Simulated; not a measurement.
TlBr (Pm-3m), the program with PBEsol+D3BJ with spin-orbit coupling, rigid bands: N_c = 3.46e18 cm⁻³ at 300 K and an electron conductivity mass of 0.269 mₑ.

Q: For 1e17 electrons per cm³ at 300 K, place the Fermi level, estimate the Seebeck coefficient of a parabolic band with constant τ, and give mobility and conductivity for τ = 5 fs.

A: The level lies k_BT ln(N_c/n) = 0.092 eV below the conduction-band minimum. S ≈ −(k_B/e)[ln(N_c/n) + 5/2] = -521 μV/K, against -517 μV/K from the full bands (mean over directions). μ = eτ/m = 32.7 cm²/(V·s) and σ = neμ = 0.524 S/cm. τ is assumed, not computed.

Band transport and this doping are assumed; polarons and phonon drag are left out. Geometry: cell and atoms relaxed with PBEsol+D3(BJ).
